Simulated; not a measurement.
A calculation on rutile ZnF₂ returned lattice constant a 4.740 Å, lattice parameter c 3.142 Å, equilibrium volume per atom 11.77 Å³/atom, formation enthalpy -2.501 eV/atom.

For reference: lattice constant a 4.704 Å (measured, room temperature, no zero-point or thermal correction; as tabulated in Kurzydłowski et al. (2020), arXiv:1912.01850); lattice parameter c 3.134 Å (measured, room temperature, not corrected to a static lattice; as tabulated in Kurzydłowski et al. (2020), arXiv:1912.01850); formation enthalpy -2.64 eV/atom (measured, 298 K, no zero-point or thermal correction; as tabulated in Zhang et al. (2018), doi:10.1038/s41524-018-0065-z).

Task: Which level of theory produced these numbers?
(A) r²SCAN
(B) HSE06
(C) rVV10
(D) PBE

Result: B, HSE06

The others give: PBE 4.802 Å, 3.174 Å, 12.20 Å³/atom, -2.292 eV/atom; r²SCAN 4.703 Å, 3.127 Å, 11.53 Å³/atom, -2.591 eV/atom; rVV10 4.764 Å, 3.187 Å, 12.05 Å³/atom, -2.425 eV/atom.

Unless a cell is named, each level is at its own relaxed cell (HSE06 11.76, PBE 12.20, r²SCAN 11.53, rVV10 12.05 Å³/atom).

Caveats: a second code gives formation enthalpies about 0.08 eV per F atom lower, so small differences from the measured value mean little. Hybrids on metals are sensitive to the k mesh and can open a false gap, which concerns the zinc metal reference in the HSE06 formation enthalpy, not ZnF₂ itself. The program's density-functional and Hartree–Fock values are scalar-relativistic unless marked +SOC, with PAW data made under PBE.
